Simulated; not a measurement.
Consider NiO in the CsCl type structure (space group Pm-3m, No. 221; a = 2.6123 Å; ferromagnetic; a hypothetical phase, not in the database extracts checked).

All numbers come from PBE, no SOC.

Each order is relaxed in cell and atoms; arrows give the starting signs on the magnetic atoms.

One change was made to it. Results:

The energy drops by 0.03 eV/atom (to 0.01 eV only: unlike meshes or grids); the shortest interatomic distance drops by 0.0106 Å to 2.252 Å.

Q: Name the change that was made.
A) ↑↓ start, q = (1/2, 1/2, 1/2), 4 atoms
B) non-magnetic
C) ↑↓ start, q = (0, 1/2, 1/2), 4 atoms

A: A, ↑↓ start, q = (1/2, 1/2, 1/2), 4 atoms. For comparison, the energy relative to the base in the other runs: non-magnetic gives +0.03 eV/atom; ↑↓ start, q = (0, 1/2, 1/2), 4 atoms gives +0.02 eV/atom.

The magnetic state is the one reached from the starting moments; the real material's order can differ, and small cells can't hold many antiferromagnetic ones. Whether these cells are dynamically stable was not tested. Seeded moments were not kept for the base. No Hubbard U is applied, and correlation can decide whether such a compound is a metal. Spin-polarised in the final run: ↑↓ start, q = (1/2, 1/2, 1/2), 4 atoms, base and ↑↓ start, q = (0, 1/2, 1/2), 4 atoms; the other runs are not.
